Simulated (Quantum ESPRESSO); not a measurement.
**Worked example: self-consistent single point of SiSbPt5 (P4/mmm, 7 atoms in the cell) in Quantum ESPRESSO**

Method: LDA (PZ), GBRV 1.5 ultrasoft (LDA) pseudopotentials (plane waves; Quantum ESPRESSO 7.5).

The input file:

```fortran
&CONTROL
   calculation = 'scf'
   prefix = 'sisbpt5'
   outdir = './tmp'
   pseudo_dir = './'
   tprnfor = .true.
   tstress = .true.
/
&SYSTEM
   ibrav = 0
   nat = 7
   ntyp = 3
   ecutwfc = 40
   ecutrho = 320
   occupations = 'smearing'
   smearing = 'gaussian'
   degauss = 0.0073499
/
&ELECTRONS
   conv_thr = 1.0d-10
/
ATOMIC_SPECIES
Si    28.0850  si_lda_v1.uspp.F.UPF
Sb   121.7600  sb_lda_v1.4.uspp.F.UPF
Pt   195.0840  pt_lda_v1.4.uspp.F.UPF
ATOMIC_POSITIONS {crystal}
Si    0.0000000000    0.0000000000    0.5000000000
Sb    0.5000000000    0.5000000000    0.0000000000
Pt    0.0000000000    0.5000000000    0.3004000000
Pt    0.0000000000    0.5000000000    0.6996000000
Pt    0.5000000000    0.0000000000    0.3004000000
Pt    0.5000000000    0.0000000000    0.6996000000
Pt    0.0000000000    0.0000000000    0.0000000000
K_POINTS {automatic}
6 6 3  0 0 0
CELL_PARAMETERS {angstrom}
   3.9963800000     0.0000000000     0.0000000000
   0.0000000000     3.9963800000     0.0000000000
   0.0000000000     0.0000000000     7.2730900000
```

Output (repeated stretches shortened):

```
     Message from routine setup:
     using ibrav=0 with symmetry is DISCOURAGED, use correct ibrav instead
     G-vector sticks info
     --------------------
     sticks:   dense  smooth     PW     G-vecs:    dense   smooth      PW
     Sum        1457     725    221                75855    26803    4443

     bravais-lattice index     =            0
     lattice parameter (alat)  =       7.5521  a.u.
     unit-cell volume          =     783.8792 (a.u.)^3
     number of atoms/cell      =            7
     number of atomic types    =            3
     number of electrons       =        99.00
     number of Kohn-Sham states=           60
     kinetic-energy cutoff     =      40.0000  Ry
     charge density cutoff     =     320.0000  Ry
     scf convergence threshold =      1.0E-10
     mixing beta               =       0.7000
     number of iterations used =            8  plain     mixing
     Exchange-correlation=  SLA  PZ   NOGX NOGC
                           (   1   1   0   0   0   0   0)

     crystal axes: (cart. coord. in units of alat)
               a(1) = (   1.000000   0.000000   0.000000 )
               a(2) = (   0.000000   1.000000   0.000000 )
               a(3) = (   0.000000   0.000000   1.819920 )

     reciprocal axes: (cart. coord. in units 2 pi/alat)
               b(1) = (  1.000000  0.000000  0.000000 )
               b(2) = (  0.000000  1.000000  0.000000 )
               b(3) = (  0.000000  0.000000  0.549475 )

     ./si_lda_v1.uspp.F.UPF
     Pseudo is Ultrasoft + core correction, Zval =  4.0
     Using radial grid of  899 points,  6 beta functions with:
     Q(r) pseudized with  8 coefficients,  rinner =    0.900   0.900   0.900
                                                       0.900   0.900

     ./sb_lda_v1.4.uspp.F.UPF
     Pseudo is Ultrasoft + core correction, Zval = 15.0
     Using radial grid of  891 points,  6 beta functions with:
     Q(r) pseudized with  8 coefficients,  rinner =    1.350   1.350   1.350
                                                       1.350   1.350

     ./pt_lda_v1.4.uspp.F.UPF
     Pseudo is Ultrasoft + core correction, Zval = 16.0
     Using radial grid of  985 points,  6 beta functions with:
     Q(r) pseudized with  8 coefficients,  rinner =    1.300   1.300   1.300
                                                       1.300   1.300

     atomic species   valence    mass     pseudopotential
     Si                4.00    28.08500     Si( 1.00)
     Sb               15.00   121.76000     Sb( 1.00)
     Pt               16.00   195.08400     Pt( 1.00)

     16 Sym. Ops., with inversion, found

   Cartesian axes

     site n.     atom                  positions (alat units)
         1        Si     tau(   1) = (   0.0000000   0.0000000   0.9099598  )
         2        Sb     tau(   2) = (   0.5000000   0.5000000   0.0000000  )
         3        Pt     tau(   3) = (   0.0000000   0.5000000   0.5467038  )
         4        Pt     tau(   4) = (   0.0000000   0.5000000   1.2732157  )
         5        Pt     tau(   5) = (   0.5000000   0.0000000   0.5467038  )
         6        Pt     tau(   6) = (   0.5000000   0.0000000   1.2732157  )
         7        Pt     tau(   7) = (   0.0000000   0.0000000   0.0000000  )

     number of k points=    20  Gaussian smearing, width (Ry)=  0.0073
                       cart. coord. in units 2pi/alat
        k(    1) = (   0.0000000   0.0000000   0.0000000), wk =   0.0185185
        k(    2) = (   0.0000000   0.0000000   0.1831583), wk =   0.0370370
        k(    3) = (   0.0000000   0.1666667   0.0000000), wk =   0.0740741
   [... 17 lines left out ...]

     Dense  grid:    75855 G-vectors     FFT dimensions: (  45,  45,  80)

     Smooth grid:    26803 G-vectors     FFT dimensions: (  32,  32,  60)

     Initial potential from superposition of free atoms

     starting charge      95.4993, renormalised to      99.0000

     negative rho (up, down):  9.297E-01 0.000E+00

     Self-consistent Calculation

     iteration #  1     ecut=    40.00 Ry     beta= 0.70
     Davidson diagonalization with overlap
     ethr =  1.00E-02,  avg # of iterations =  2.0

     negative rho (up, down):  8.174E-01 0.000E+00

     total energy              =   -1243.78414764 Ry
     estimated scf accuracy    <       8.95864499 Ry

     iteration #  2     ecut=    40.00 Ry     beta= 0.70
     Davidson diagonalization with overlap
     ethr =  9.05E-03,  avg # of iterations =  2.6

     negative rho (up, down):  8.430E-01 0.000E+00

     total energy              =   -1243.57624565 Ry
     estimated scf accuracy    <      22.40716045 Ry

     iteration #  3     ecut=    40.00 Ry     beta= 0.70
     Davidson diagonalization with overlap
     ethr =  9.05E-03,  avg # of iterations =  2.6

     negative rho (up, down):  8.526E-01 0.000E+00

     total energy              =   -1247.14165791 Ry
     estimated scf accuracy    <      11.74489525 Ry

   [... 8 blocks of this kind left out ...]

     iteration # 12     ecut=    40.00 Ry     beta= 0.70
     Davidson diagonalization with overlap
     ethr =  1.33E-11,  avg # of iterations =  3.0

     negative rho (up, down):  8.566E-01 0.000E+00

     total energy              =   -1248.41545568 Ry
     estimated scf accuracy    <          1.7E-10 Ry

     iteration # 13     ecut=    40.00 Ry     beta= 0.70
     Davidson diagonalization with overlap
     ethr =  1.72E-13,  avg # of iterations =  4.5

     negative rho (up, down):  8.566E-01 0.000E+00

     End of self-consistent calculation

          k = 0.0000 0.0000 0.0000 (  3355 PWs)   bands (ev):

   -34.5853 -34.5853 -34.5742 -34.5742 -34.4631 -34.4222 -34.3968 -34.3475
   -34.2939 -34.2939 -34.2876 -34.2876 -34.2035 -34.2035 -34.0977 -11.2957
   -11.2865 -11.2850 -11.2850 -11.2816   5.9007   7.8846  10.0587  12.2003
    12.4845  12.4845  12.7560  12.8198  12.9531  13.1185  13.1306  13.6561
    13.6561  15.0658  15.1860  15.1860  15.3155  15.6598  15.7773  16.3291
    16.3291  16.9706  16.9706  16.9817  17.1315  17.2101  17.2101  17.2740
    18.4636  18.5066  18.7025  20.7612  21.4432  21.4432  22.8296  23.2361
    23.2361  23.2761  24.3736  24.6764

          k = 0.0000 0.0000 0.1832 (  3348 PWs)   bands (ev):

   -34.5832 -34.5832 -34.5764 -34.5764 -34.4704 -34.4219 -34.3874 -34.3477
   -34.2937 -34.2937 -34.2878 -34.2878 -34.2034 -34.2034 -34.0998 -11.2957
   -11.2865 -11.2850 -11.2850 -11.2815   6.1100   7.4354  10.3027  11.8521
    12.4396  12.4396  12.8157  13.0544  13.0762  13.1376  13.4706  13.8256
    13.8256  14.7786  15.1482  15.3373  15.3720  15.3720  15.7457  15.7457
    15.9742  16.4549  16.4549  17.1308  17.2144  17.7549  18.2953  18.2953
    18.4640  18.4755  18.5061  20.1058  20.8825  20.8825  22.2508  22.8338
    23.6937  23.6937  24.5299  25.4631

   [... 18 blocks of this kind left out ...]

     the Fermi energy is    18.4455 ev

!    total energy              =   -1248.41545568 Ry
     estimated scf accuracy    <          3.5E-12 Ry
     smearing contrib. (-TS)   =      -0.00233908 Ry
     internal energy E=F+TS    =   -1248.41311661 Ry

     The total energy is F=E-TS. E is the sum of the following terms:
     one-electron contribution =    -240.42153226 Ry
     hartree contribution      =     197.17202179 Ry
     xc contribution           =    -331.92135387 Ry
     ewald contribution        =    -873.24225227 Ry

     convergence has been achieved in  13 iterations

     negative rho (up, down):  8.566E-01 0.000E+00

     Forces acting on atoms (cartesian axes, Ry/au):

     atom    1 type  1   force =     0.00000000    0.00000000    0.00000000
     atom    2 type  2   force =     0.00000000    0.00000000    0.00000000
     atom    3 type  3   force =     0.00000000    0.00000000    0.00076154
     atom    4 type  3   force =     0.00000000    0.00000000   -0.00076154
     atom    5 type  3   force =     0.00000000    0.00000000    0.00076154
     atom    6 type  3   force =     0.00000000    0.00000000   -0.00076154
     atom    7 type  3   force =     0.00000000    0.00000000    0.00000000

     Total force =     0.001523     Total SCF correction =     0.000014

     negative rho (up, down):  8.566E-01 0.000E+00
          total   stress  (Ry/bohr**3)                   (kbar)     P=     -126.58
  -0.00090141   0.00000000   0.00000000         -132.60        0.00        0.00
   0.00000000  -0.00090141   0.00000000            0.00     -132.60        0.00
   0.00000000   0.00000000  -0.00077869            0.00        0.00     -114.55

   JOB DONE.
```

The run converged in 13 iterations.

The starting cell comes from a database of computed structures (which also holds hypothetical and non-ambient phases and stackings), without a prior relaxation at this level. Spin polarisation is off. With a pressure of about -13 GPa the cell is away from its equilibrium volume at this level.

Cost on one core of a shared machine: roughly 2 min.
